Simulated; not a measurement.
The starting structures come from a database of crystals and need not be the phases stable at ambient conditions.

## Evanescent states of KSn2Cl5 (I4/mcm, not sure to be the ambient phase, 16 atoms a cell, 28.4 Å³ an atom) along the normal of (101)

These are PBEsol (plane waves, PAW) values and carry that method's errors.

The gap is the functional's own, uncorrected, and κ follows it; spin-orbit coupling is left out.

Energies count from the valence-band top; κ is the least over a 4×4 mesh across the current.

```json
[
 {"E (eV)": "0.07", "κ (1/Å)": "0.154", "where": "off Γ"},
 {"E (eV)": "0.21", "κ (1/Å)": "0.232", "where": "off Γ"},
 {"E (eV)": "0.35", "κ (1/Å)": "0.275", "where": "off Γ"},
 {"E (eV)": "0.49", "κ (1/Å)": "0.289", "where": "Γ"},
 {"E (eV)": "0.63", "κ (1/Å)": "0.298", "where": "Γ"},
 {"E (eV)": "0.77", "κ (1/Å)": "[?]", "where": "Γ"},
 {"E (eV)": "0.91", "κ (1/Å)": "[?]", "where": "Γ"},
 {"E (eV)": "1.05", "κ (1/Å)": "[?]", "where": "Γ"},
 {"E (eV)": "1.19", "κ (1/Å)": "[?]", "where": "Γ"},
 {"E (eV)": "1.33", "κ (1/Å)": "[?]", "where": "Γ"},
 {"E (eV)": "1.47", "κ (1/Å)": "[?]", "where": "Γ"},
 {"E (eV)": "1.61", "κ (1/Å)": "[?]", "where": "Γ"},
 {"E (eV)": "1.75", "κ (1/Å)": "[?]", "where": "Γ"},
 {"E (eV)": "1.89", "κ (1/Å)": "[?]", "where": "Γ"},
 {"E (eV)": "2.03", "κ (1/Å)": "[?]", "where": "Γ"},
 {"E (eV)": "2.17", "κ (1/Å)": "0.243", "where": "Γ"},
 {"E (eV)": "2.31", "κ (1/Å)": "0.223", "where": "off Γ"},
 {"E (eV)": "2.45", "κ (1/Å)": "0.195", "where": "off Γ"},
 {"E (eV)": "2.59", "κ (1/Å)": "0.159", "where": "off Γ"},
 {"E (eV)": "2.73", "κ (1/Å)": "0.106", "where": "off Γ"}
]
```

**Question.** Fill in the missing entries.

**Answer.** 
- 0.77, κ (1/Å): 0.303
- 0.91, κ (1/Å): 0.306
- 1.05, κ (1/Å): 0.307
- 1.19, κ (1/Å): 0.306
- 1.33, κ (1/Å): 0.303
- 1.47, κ (1/Å): 0.299
- 1.61, κ (1/Å): 0.292
- 1.75, κ (1/Å): 0.284
- 1.89, κ (1/Å): 0.273
- 2.03, κ (1/Å): 0.260
